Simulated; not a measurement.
Unnamed-code run on C (R-3m, 4 atoms in the cell): self-consistent single point. The cell is hypothetical as a carbon crystal: it holds graphene bilayers with wide empty gaps between them, like an intercalated graphite without its guest species.

Level of theory: LDA (PW92), default PAW files made with PBE (plane waves; the unnamed code).

```xyz
4
Lattice="1.2300 0.7101 11.1500 -1.2300 0.7101 11.1500 0.0000 -1.4203 11.1500" Properties=species:S:1:pos:R:3 pbc="T T T"
C      0.0000     0.0000     1.6725
C      0.0000     0.0000    31.7775
C      0.0000     0.0000     9.4663
C      0.0000     0.0000    23.9837
```

Reference input (self-consistent single point, DFT, LDA (PW92), plane waves, default PAW files made with PBE): kpoints.mp_grid.grid = 15 15 15; hamiltonian.xc = lda; hamiltonian.pseudopotentials = {kind: paw} (the program's default PAW files); scf.occupations.method = fermi_dirac; scf.occupations.width = 0.136 eV. This run's input differs from it in these lines:

Unnamed-code input:
```diff
@@ -12,3 +12,3 @@
 kpoints:
-  mp_grid: { grid: [15, 15, 15] }
+  mp_grid: { grid: [12, 12, 12] }
 hamiltonian:
@@ -17,3 +17,3 @@
 scf:
-  occupations: { method: fermi_dirac, width: 0.136 eV }
+  occupations: { method: fermi_dirac, width: 0.1 eV }
 output:
```

Log, with long lists cut:

```
SCF iter   1: F=—  HF=-971.868962 eV  |F-HF|=—  |Δ(HF+E_count)|=         —  Δρ=5.08e-3  dr2=8.09e-3  ethr=1.77e-3  ⟨swp⟩=5.6  Hψ=13963  notcnv=0
all-band conjugate gradients solve this SCF's bands
preconditioner: auto → LDOS
SCF iter   2: F=—  HF=-971.871454 eV  |F-HF|=—  |Δ(HF+E_count)|=   2.49e-3  Δρ=1.77e-3  dr2=7.97e-3  ethr=5.06e-5  ⟨swp⟩=2.2  Hψ=5747  notcnv=0
SCF iter   3: F=—  HF=-971.869367 eV  |F-HF|=—  |Δ(HF+E_count)|=   2.09e-3  Δρ=6.62e-4  dr2=9.62e-4  ethr=4.98e-5  ⟨swp⟩=2.2  Hψ=3761  notcnv=0
SCF iter   4: F=—  HF=-971.869165 eV  |F-HF|=—  |Δ(HF+E_count)|=   2.03e-4  Δρ=1.56e-4  dr2=3.45e-5  ethr=6.02e-6  ⟨swp⟩=2.2  Hψ=3134  notcnv=0
SCF iter   5: F=—  HF=-971.869170 eV  |F-HF|=—  |Δ(HF+E_count)|=   5.48e-6  Δρ=2.19e-5  dr2=3.13e-7  ethr=2.15e-7  ⟨swp⟩=2.3  Hψ=3359  notcnv=0
SCF iter   6: F=-971.869170 eV  HF=-971.869170 eV  |F-HF|=2.69e-8  |Δ(HF+E_count)|=   1.38e-7  Δρ=9.67e-6  dr2=4.45e-8  ethr=6.25e-10  ⟨swp⟩=8.1  Hψ=12897  notcnv=0
SCF 1 converged in 6 iterations: F = -971.869170 eV  dr2 = 4.45e-8
Free energy (F): -971.869170 eV
Internal energy: -971.864608 eV  (E = F + TS)
E sigma→0 (E₀):  -971.866889 eV
Entropy (-TS):   -0.004562 eV (-1.141 meV/atom)
Fermi energy:    2.257262 eV
--- Forces (eV/Å), atoms counted from 1 ---
  atom   1  C      0.00000000     0.00000000     0.17474501
  atom   2  C     -0.00000000    -0.00000000    -0.17474501
  atom   3  C      0.00000000     0.00000000     0.19011886
  atom   4  C     -0.00000000    -0.00000000    -0.19011886
--- Stress (GPa, compression-positive) ---
       -4.656803      -0.000000      -0.000000
       -0.000000      -4.656803      -0.000000
        0.000000      -0.000000      -0.154351
  P = ⅓ Tr σ = -3.1560 GPa (-31.560 kbar)
  The stress holds the Pulay correction. Without it, at fixed plane waves, as pw.x and ABINIT print it: P = -3.5830 GPa
```

The run converged in 6 iterations. Against the reference run the free energy rises by 1.0 meV/atom, the pressure stays at -3.16 GPa and the largest force moves little (0.191 to 0.190 eV/Å).

The starting cell comes from a database of published structures, without a prior relaxation at this level. It lists only carbon, so it is neither graphite nor a complete intercalation compound. With a pressure of about -3 GPa the cell is away from its equilibrium volume at this level. The unnamed code's pressure includes its estimate of the finite-basis (Pulay) stress.
